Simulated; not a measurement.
**A short convergence ladder for KNbO3 (P4mm, 5 atoms in the cell)**

```
CELL_PARAMETERS angstrom
      3.99990     0.00000     0.00000
      0.00000     3.99990     0.00000
      0.00000     0.00000     3.99990
ATOMIC_POSITIONS crystal
  K  0.00000 0.00000 0.01250
  Nb 0.50000 0.50000 0.50000
  O  0.50000 0.00000 0.50000
  O  0.00000 0.50000 0.50000
  O  0.50000 0.50000 0.00000
```

Base method: PBEsol, default PAW files made with PBE (plane waves).

Base settings: basis.ecutwfc = 420 eV; kpoints.mp_grid.grid = 6 6 6; hamiltonian.xc = pbesol; hamiltonian.pseudopotentials = {kind: paw} (the program's default PAW files); scf.occupations.method = fermi_dirac; scf.occupations.width = 0.01 eV.

**The width of Fermi-Dirac smearing**

The mesh stays at the base's, so the ladder's end is converged at best in this setting alone.

Only quantities that move along the ladder and can be compared are tabulated.

| scf.occupations.width | free energy less the last step's (meV/atom) | pressure (GPa) | largest difference of a force vector from the last step's (eV/Å) |
|---|---|---|---|
| 1 eV | -276.82 | 5.68 | 0.012 |
| 0.5 eV | -28.75 | -0.64 | 0.003 |
| 0.2 eV | -0.46 | -1.81 | 0.000 |
| 0.1 eV | 0.00 | -1.84 | 0.000 |
| 0.02 eV | 0.00 | -1.84 | 0.000 |

Widest scf.occupations.width that holds the forces within 0.005 eV/Å of the last step, with all finer ones: 0.5 eV; the step before is off by 0.012 eV/Å.

Widest scf.occupations.width that holds the free energy within 5 meV/atom of the last step, with all finer ones: 0.2 eV; the step before is off by 29 meV/atom.

Widest scf.occupations.width that holds the pressure within 0.2 GPa of the last step, with all finer ones: 0.2 eV; the step before is off by 1.2 GPa.

On the base run: the starting cell has typed, rounded lattice constants, without a prior relaxation at this level. Its lattice was rescaled by up to half a per cent. One atom was moved a little off its site on purpose. The program's pressure includes its estimate of the finite-basis (Pulay) stress.

Keys are those of the program.
